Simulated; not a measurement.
SrCd2P2 (P-3m1), PBEsol, rigid bands run with an electronic-structure code. Band gap 0.78 eV, N_c = 1.01e18 cm⁻³ and N_v = 1.67e19 cm⁻³ at 300 K, conductivity masses along x (a = (4.31, 0.00, 0.00) Å; b = (-2.15, 3.73, 0.00) Å; c = (0.00, 0.00, 7.19) Å) of 0.0983 mₑ (electrons) and 0.325 mₑ (holes). Take k_BT = 0.02585 eV.

### Question
What thermal injection velocity √(2k_BT/πm) limits a ballistic channel along the direction named?

### Answer
1.72e7 cm/s for electrons and 9.44e6 cm/s for holes, a ratio of √(m_h/m_e) = 1.82, for dilute carriers.

### Question
Find the intrinsic carrier density and the intrinsic Fermi level.

### Answer
n_i = √(N_c N_v) exp(−E_g/2k_BT) = 4.11e18 × exp(−15.09) = 1.2e12 cm⁻³. The level lies (k_BT/2) ln(N_v/N_c) = 36 meV from mid-gap (positive towards the conduction band). Each 0.1 eV added to the gap lowers n_i by a factor of 6.9.

### Question
What built-in voltage has an abrupt junction with N_A = 1e17 and N_D = 1e17 cm⁻³, all dopants ionised?

### Answer
V_bi = E_g/e − (k_BT/e) ln(N_c N_v/(N_A N_D)) = 0.78 − 0.02585 × 7.43 = 0.59 V, for the computed gap.

Rigid bands with the computed gap; masses take one relaxation time for all states. Spin-orbit coupling is left out; where it splits the top of the valence band, N_v and the p-type Seebeck coefficient come out somewhat high without it.

Computed structure with no diffraction record at hand here (it may be known, metastable or hypothetical): SrCd2P2 (P-3m1).
